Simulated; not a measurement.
A structure of wurtzite GaN, (0001) cell, strained to ZnO (held in plane at the lattice of ZnO) off equilibrium:

```
CELL_PARAMETERS angstrom
      3.27948     0.00000     0.00000
     -1.63974     2.84012     0.00000
      0.00000     0.00000     5.14455
ATOMIC_POSITIONS crystal
  Ga 0.33333 0.66667 0.00000
  N  0.33333 0.66667 0.37600
  Ga 0.66667 0.33333 0.50000
  N  0.66667 0.33333 0.87600
```

The numbers are results of PBE (plane waves to 420 eV, PAW), not measurements. Spin–orbit coupling is left out. Its k-point mesh 12×12×6, Fermi–Dirac width 0.01 eV.

Question: What forces act on the atoms (eV/Å, in the order given), and what is the pressure?

Answer: 
```
atom     Fx     Fy      Fz
----  -----  -----  ------
Ga1   0.000  0.000  -0.402
N2    0.000  0.000   0.402
Ga3   0.000  0.000  -0.402
N4    0.000  0.000   0.402
```

Pressure: -2.69 GPa.
